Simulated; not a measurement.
Take BAs in the zinc blende structure (space group F-43m, No. 216; a = 4.732 Å) as the base.

All numbers come from plane-wave PAW DFT at the LDA level (unnamed code 420 eV), spin-orbit coupling left out.

Base values:

- Shortest interatomic distance = 2.049 Å
- Hole masses of the three degenerate bands along [100] = 0.23, 0.23, 0.24 mₑ (at Γ)
- Density = 5.37 g/cm³
- Band gap = 1.11 eV
- Smallest direct gap = 3.29 eV

Perturbation: cell and atoms relaxed at a pressure of 22.5 GPa.

Task: Predict the new shortest interatomic distance, hole mass, density, band gap and smallest direct gap.

Result: The shortest interatomic distance drops by 0.080 Å to 1.969 Å; the hole mass (degenerate bands, along [100]) changes from 0.23, 0.23, 0.24 mₑ (at Γ) to 0.21, 0.21, 0.29 mₑ (at Γ); the density goes up by 0.69 g/cm³, from 5.37 g/cm³ to 6.06 g/cm³; the band gap falls by 0.114 eV to 0.99 eV; the smallest direct gap increases by 0.17 eV, from 3.29 eV to 3.46 eV.

Load acts through the strain it causes; cell and atoms are relaxed under it. Effective masses come from finite differences of ±0.01 Å⁻¹. No phonon test of stability was made. No other phases were tried under pressure.
